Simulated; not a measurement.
**Si, response to strain**

Start from Si in the diamond structure (space group Fd-3m, No. 227; a = 5.470 Å). Axes: x, y, z lie along the cube axes.

Strains are applied to the cell and any free atomic positions relax.

Level of theory: PBE, PAW, 420 eV (no SOC).

Candidates:
(a) tensor shear ε_xy = +0.29 %
(b) tensor shear ε_xy = +1.71 %
(c) tensor shear ε_xy = +0.57 %
(d) tensor shear ε_xy = +0.86 %

Before the change:

| Quantity | Value |
|---|---|
| Band gap | 0.61 eV |

**Question.** Order them by band gap, lowest first.

**Answer.** (b) tensor shear ε_xy = +1.71 % (0.35 eV), (d) tensor shear ε_xy = +0.86 % (0.52 eV), (c) tensor shear ε_xy = +0.57 % (0.56 eV), (a) tensor shear ε_xy = +0.29 % (0.59 eV)

Stability against distortions was not tested.
